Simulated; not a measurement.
We consider ZrO2 (Pnma, No. 62, 12 atoms in the cell; start mp-755089; a measured phase of this formula has another space group), described by r²SCAN (PAW).

Numerical settings: plane-wave cutoff 560 eV, 6×10×6 k mesh (along the axes of the cell as run), Fermi–Dirac smearing 0.01 eV, scalar-relativistic PAW data made under PBE.

Cell (relaxed at this level):

```xyz
12
Lattice="7.6757 0.0000 0.0000 0.0000 3.4461 0.0000 0.0000 0.0000 5.4177" Properties=species:S:1:pos:R:3 pbc="T T T"
Zr     6.3765     0.8615     0.7835
Zr     1.2992     2.5845     4.6342
Zr     5.1370     2.5845     3.4924
Zr     2.5387     0.8615     1.9253
O      0.8437     0.8615     0.5846
O      6.8320     2.5845     4.8331
O      2.9941     2.5845     3.2935
O      4.6815     0.8615     2.1243
O      2.7363     2.5845     0.7024
O      4.9394     0.8615     4.7153
O      1.1015     0.8615     3.4113
O      6.5741     2.5845     2.0064
```

What does this level give for the band gap, smallest direct gap on the k points sampled and direct gap at Γ?


- band gap: 4.68 eV
- smallest direct gap on the k points sampled: 4.82 eV
- direct gap at Γ: 4.95 eV

Spin–orbit coupling is not included.

A start named mp-… is a Materials Project structure, which need not be a measured phase.

The program is an electronic-structure code.
